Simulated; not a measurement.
An input (PBEsol (plane waves to 420 eV, PAW, no SOC)):

Input:
```yaml
crystal:
  lattice:
    - [6.2956790008, 0, 0]
    - [0, 6.2956790008, 0]
    - [0, 0, 3.423281082]
  atoms:
    - { symbol: Ta, position: [0.5, 0.5, 0.5] }
    - { symbol: Ta, position: [0, 0, 0] }
    - { symbol: Se, position: [0.791505389, 0.791505389, 0.5] }
    - { symbol: Se, position: [0.291505389, 0.708494611, 0] }
    - { symbol: Se, position: [0.708494611, 0.291505389, 0] }
    - { symbol: Se, position: [0.208494611, 0.208494611, 0.5] }
basis: { ecutwfc: 420, ecutrho_ratio: 4, xc_grid: 2, fft_grid_basis: typed }
kpoints: { mp_grid: { grid: [8, 8, 14] } }
hamiltonian:
  xc: pbesol
  dispersion: none
  pseudopotentials: { kind: paw }
scf: { occupations: { method: fermi_dirac, width: 0.05 } }
relax: { f_tol: 0.005, max_steps: 50, cell: { stress_tol: 0.01, sigma_target: [0, 0, -5, 0, 0, 0] } }
output: { forces: true, stress: true }
checkpoint: { write: state.ck, write_every: 1000 }
```

Question: Which symmetry and how many k-points will the program report, and about how many plane waves at Γ?

Answer: Space group P42/mnm (ITA 136) with 16 operations, k-points 120 of 896, and 2663 plane waves at Γ.

Load acts through the strain it causes; cell and atoms are relaxed under it. sigma_target is in GPa, compression positive, in the order xx, yy, zz, yz, xz, xy. Stability under load was not tested beyond the relaxation. All final runs are without spin polarisation. The cell was made from TaSe$_{2}$ in the rutile structure (space group P4_2/mnm, No. 136; a hypothetical phase, not in the database extracts checked) by this change: uniaxial stress, 5 GPa tension along z. Whether this phase is magnetic at this level was not tested.
